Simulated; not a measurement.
Results of HSE06 (PAW) for A15 Nb3Sn (cubic form, which distorts at low temperature).

Settings: plane-wave cutoff 460 eV, 6×6×6 k mesh, Fermi–Dirac smearing 0.05 eV, no spin polarisation, scalar-relativistic PAW data made under PBE.

The volume scan:

```json
[
 {"V (Å³/atom)": "17.510", "E − E_lowest (meV/atom)": "26.87", "P (GPa)": "10.09"},
 {"V (Å³/atom)": "17.971", "E − E_lowest (meV/atom)": "5.74", "P (GPa)": "4.72"},
 {"V (Å³/atom)": "18.259", "E − E_lowest (meV/atom)": "0.00", "P (GPa)": "1.69"},
 {"V (Å³/atom)": "18.892", "E − E_lowest (meV/atom)": "5.21", "P (GPa)": "-4.16"},
 {"V (Å³/atom)": "19.353", "E − E_lowest (meV/atom)": "22.53", "P (GPa)": "-7.81"}
]
```

Problem. Estimate the bulk modulus from the pressures at 18.259 and 18.892 Å³/atom, and compare it with a fit to all energies.

Solution. B = −V dP/dV. Between V = 18.259 and 18.892 Å³/atom, dP/dV = (-4.16 − (1.69))/(18.892 − 18.259) = -9.24 GPa per Å³/atom; at the midpoint 18.575 Å³/atom this gives B ≈ 172 GPa. The third-order Birch–Murnaghan fit gives V0 = 18.431 Å³/atom, B0 = 177 GPa, B′ = 4.1, which lies 3 % above that estimate.

Measured, for comparison: bulk modulus 165 GPa (4 K, zero-point motion not removed; as tabulated in Lu and Klein (1997), arXiv:cond-mat/9704251); equilibrium volume per atom 18.49 Å³/atom (temperature not stated, not corrected to a static lattice; as tabulated in Priinits et al. (2024), arXiv:2406.00817). Computed (rounded) less measured: bulk modulus +7 %, equilibrium volume per atom -0.3 %. A static lattice is as a rule a little smaller and stiffer than an uncorrected measurement; correcting for this would lower the difference in bulk modulus, while the one in volume is so small that it could change sign.

Note: the run has no spin polarisation, so it can have missed a magnetic state; symmetry holds this phase in the static calculation, where it need not be a minimum.

Spin–orbit coupling is not included.

Static lattice: no zero-point or thermal effects.
